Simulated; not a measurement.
**A self-consistent single point of a (101) slab of Ni3Fe (cut from a parent of space group no. 221; 12 atoms in the cell) with the unnamed code**

Level of theory: PBE, PAW files (plane waves; the unnamed code).

Input as run:

Unnamed-code input:
```yaml
# FeNi3
crystal:
  lattice:
    - [3.603250, 0.000000, 0.000000]
    - [0.000000, 5.095765, 0.000000]
    - [0.000000, 0.000000, 20.275500]
  atoms:
    - { symbol: Fe, position: [0.000000, 0.458163, 0.407147], spin: 4.0 }
    - { symbol: Fe, position: [0.000000, 0.958163, 0.530951], spin: 4.0 }
    - { symbol: Fe, position: [0.000000, 0.458163, 0.654756], spin: 4.0 }
    - { symbol: Ni, position: [0.500000, 0.208163, 0.345244], spin: 2.0 }
    - { symbol: Ni, position: [0.000000, 0.958163, 0.407147], spin: 2.0 }
    - { symbol: Ni, position: [0.500000, 0.708163, 0.345244], spin: 2.0 }
    - { symbol: Ni, position: [0.500000, 0.708163, 0.469049], spin: 2.0 }
    - { symbol: Ni, position: [0.000000, 0.458163, 0.530951], spin: 2.0 }
    - { symbol: Ni, position: [0.500000, 0.208163, 0.469049], spin: 2.0 }
    - { symbol: Ni, position: [0.500000, 0.208163, 0.592853], spin: 2.0 }
    - { symbol: Ni, position: [0.000000, 0.958163, 0.654756], spin: 2.0 }
    - { symbol: Ni, position: [0.500000, 0.708163, 0.592853], spin: 2.0 }
basis:
  ecutwfc: 420.0 eV
kpoints:
  mp_grid: { grid: [7, 5, 1] }
hamiltonian:
  xc: pbe
  pseudopotentials: { paw: { folder: ./paw }, kind: paw }
magnetization:
  spin_polarized: true
scf:
  occupations: { method: cold, width: 0.136 eV }
output:
  forces: true
  eigenvalues: true
  stress: true
```

Log, with long lists cut:

```
WARN dft: RAYON_NUM_THREADS=1 ignored (pool sized by the plan → 1); use --threads N
Pseudopotentials: kind: paw
Pseudopotential: Fe, paw, valence charge 16
Pseudopotential: Ni, paw, valence charge 18
Crystal: 12 atoms, lattice volume = 372.285 Å³
Basis set: ecut = 420 eV, 7267 PW (Γ), exchange–correlation on 50×72×288 points (8 copies of the dense FFT grid, shifted against one another)
Bands: 144, of which v1, the nominal top of the filled ones, is band 105 counted from 1 (104 counted from 0)
Symmetry: 4 space group operations
Space group: Pmm2 (ITA 25), of the structure as read, at distance tolerance 7.2e-5 Å
Magnetic group: BNS 25.57 (UNI 155), of the structure as read, at distance tolerance 7.2e-5 Å
k-points: 12 of 35
Initial density: superposition of atomic densities (neutral atoms: chi_scale 0, normalization atom)
Starting moments: Σ|m| = 30 μB on 12 of 12 sites
Initial wavefunctions: pseudopotential atomic-orbital guess
Eigensolver: davidson
Functional: x = pbe(κ = 0.804, μ = 0.2195149727645171), c = pbe(β = 0.06672455060314922)
SCF iter   1: F=—  HF=-65988.885714 eV  |F-HF|=—  |Δ(HF+E_count)|=         —  Δρ=8.06e-2 (↑8.06e-2 ↓6.73e-2)  dr2=1.90e1  dr2_m=1.77e1  M=17.562 μB ∫|m|=18.452 μB  β_m=0.30  ethr=3.10e-3  ⟨swp⟩=12.6  Hψ=20084  notcnv=0  defer=105
Mixer restart at iter 1: flushing history
all-band conjugate gradients solve this SCF's bands
preconditioner: auto → LDOS
spin=Collinear: LDOS preconditioning applied to the charge; magnetization (m = ρ↑ − ρ↓) channel mixes plain (no charge-response kernel on spin).
SCF iter   2: F=—  HF=-65987.986829 eV  |F-HF|=—  |Δ(HF+E_count)|=   8.99e-1  Δρ=6.14e-2 (↑4.64e-2 ↓6.14e-2)  dr2=2.71e0  dr2_m=9.74e0  M=17.093 μB ∫|m|=18.141 μB  β_m=0.51  ethr=3.10e-3  ⟨swp⟩=2.1  Hψ=5561  notcnv=0  defer=539
   [... lines left out ...]
SCF iter  20: F=—  HF=-65994.323849 eV  |F-HF|=—  |Δ(HF+E_count)|=   9.21e-8  S|Δr|=    0.00e0  Δρ=1.91e-5 (↑7.06e-6 ↓1.91e-5)  dr2=1.68e-6  dr2_m=2.63e-7  M=15.549 μB ∫|m|=17.053 μB  β_m=0.74  ethr=3.55e-9  ⟨swp⟩=1.9  Hψ=3747  notcnv=0  defer=512
SCF iter  21: F=—  HF=-65994.323849 eV  |F-HF|=—  |Δ(HF+E_count)|=   1.28e-7  S|Δr|=    0.00e0  Δρ=9.38e-6 (↑4.43e-6 ↓9.38e-6)  dr2=4.84e-7  dr2_m=7.23e-8  M=15.549 μB ∫|m|=17.053 μB  β_m=0.87  ethr=7.98e-10  ⟨swp⟩=2.0  Hψ=4134  notcnv=0  defer=512
SCF iter  22: F=—  HF=-65994.323849 eV  |F-HF|=—  |Δ(HF+E_count)|=   1.52e-7  S|Δr|=    0.00e0  Δρ=8.23e-6 (↑3.30e-6 ↓8.23e-6)  dr2=3.39e-7  dr2_m=3.14e-8  M=15.549 μB ∫|m|=17.053 μB  β_m=0.75  ethr=2.30e-10  ⟨swp⟩=2.0  Hψ=4184  notcnv=0  defer=512
SCF iter  23: F=-65994.323849 eV  HF=-65994.323849 eV  |F-HF|=6.98e-8  |Δ(HF+E_count)|=   1.31e-8  S|Δr|=    0.00e0  Δρ=3.45e-6 (↑3.00e-6 ↓3.45e-6)  dr2=9.28e-8  dr2_m=5.03e-9  M=15.549 μB ∫|m|=17.053 μB  ethr=4.76e-11  ⟨swp⟩=14.2  Hψ=21389  notcnv=0
SCF 1 converged in 23 iterations: F = -65994.323849 eV  dr2 = 9.28e-8
Stability not checked (fill_not_monotonic)
SCF converged after 23 iterations
Magnetization: 15.5490 μB (112.7745 up, 97.2255 down)
Absolute magnetization: 17.0681 μB (∫|ρ↑−ρ↓|, with the PAW one-centre terms)
Spin contamination: 0.3531 ħ² per cell (⟨S²⟩ above its minimum at these occupations)
Per-site moments (μB) at R_I (Å): [(2.964344786070746, 1.0354525508249999), (2.9609370785275533, 1.0354525508249999), (3.1879120805897827, 1.03546091446875), (0.8235251701712587, 1.03546091446875), (0.7098988908150263, 1.0354525508249999), [...]
Free energy (F): -65994.323849 eV
Harris-Foulkes:  -65994.323849 eV  (|F-HF|=6.98e-8)
Internal energy: -65994.318490 eV  (E = F + TS)
E sigma→0 (E₀):  -65994.322063 eV
Entropy (-TS):   -0.005359 eV (-0.447 meV/atom)
Fermi energy:    3.858837 eV
--- Per-component energies (eV) ---
  E_band       = -6222.451233
  E_kinetic    = 4018.331867
  E_local      = -325329.439985  (includes V_loc(G=0)·N_el)
  E_nonlocal   = -173.953639
  E_hartree    = 161682.086437
  E_xc         = -1331.552021
  E_vxc        = -1714.728364  (∫ρ·V_xc dr)
  E_paw        = -19068.403063  (= ΣΔE_a)
  E_vpaw       = -6386.816040  (= ΣTr[D̂ρ^β])
  E_aug_tail   = 0.004518  (compensation charges beyond the density's cutoff)
  E_ewald      = 114208.607396
  E_smearing   = -0.005359  (= −TS)
  E_closure    = 0.000000  (closes the sum)
  Σ components = -65994.323849   (vs F -65994.323849, Δ=0.00e0)
--- Forces (eV/Å), atoms counted from 1 ---
  atom   1  Fe     0.00000000     0.00000000    -0.62569114
  atom   2  Fe     0.00000000     0.00000000     0.17523250
  atom   3  Fe     0.00000000     0.00000000    -0.93229011
  atom   4  Ni     0.00000000     0.15546456     0.85455018
  atom   5  Ni     0.00000000     0.00000000    -0.25047676
  atom   6  Ni     0.00000000    -0.15546456     0.85455018
  atom   7  Ni     0.00000000    -0.00072325    -0.20085185
   [... lines left out ...]
  max |Σ_I F_I| component: 1.03e-4 eV/Å
--- Stress (GPa, compression-positive) ---
       -4.806503       0.000000       0.000000
        0.000000      -4.748469       0.000000
        0.000000       0.000000      -3.111162
  P = ⅓ Tr σ = -4.2220 GPa (-42.220 kbar)
  The stress holds the Pulay correction. Without it, at fixed plane waves, as pw.x and ABINIT print it: P = -4.2671 GPa
--- Band table (eV; the first three rows and the last of 24) ---
  k-point 0 ↑: bands = ["-99.8783", "-99.8524", "-99.8499", "-99.8471", "-99.8419", "-99.7102", "-99.4559", "-99.4479", "-99.4144", "-85.5721", "-85.3096", "-85.2027", "-60.3259", "-60.2985", "-60.2938", "-60.2775", "-60.2675", "-60.2642", [...]
  k-point 1 ↑: bands = ["-99.8782", "-99.8521", "-99.8492", "-99.8475", "-99.8427", "-99.7102", "-99.4552", "-99.4487", "-99.4144", "-85.5721", "-85.3096", "-85.2027", "-60.3219", "-60.2936", "-60.2924", "-60.2782", "-60.2668", "-60.2662", [...]
  k-point 2 ↑: bands = ["-99.8779", "-99.8515", "-99.8484", "-99.8471", "-99.8447", "-99.7102", "-99.4532", "-99.4507", "-99.4144", "-85.5721", "-85.3096", "-85.2027", "-60.3160", "-60.2897", "-60.2797", "-60.2783", "-60.2696", "-60.2661", [...]
  k-point 11 ↓: bands = ["-98.9327", "-98.9249", "-98.9224", "-98.9054", "-98.9028", "-98.7983", "-98.4512", "-98.4392", "-98.4366", "-81.9266", "-81.8838", "-81.7765", "-59.3906", "-59.3837", "-59.3776", "-59.3617", "-59.3531", "-59.3444", [...]
```

The run converged in 23 iterations.

The starting cell has typed, rounded lattice constants, without a prior relaxation at this level. The slab is cut from that crystal, and its faces are unrelaxed. Its lattice was rescaled in the plane by a random factor within 2.5 % of one. The magnetic order is the one reached from the typed start; others were not searched systematically. The two faces of this cut differ, and no dipole correction was used.

These are the values that this program gave, and no reference: magnetic slabs can end in a higher state.

Cost on one core of a shared machine: roughly 4 min.
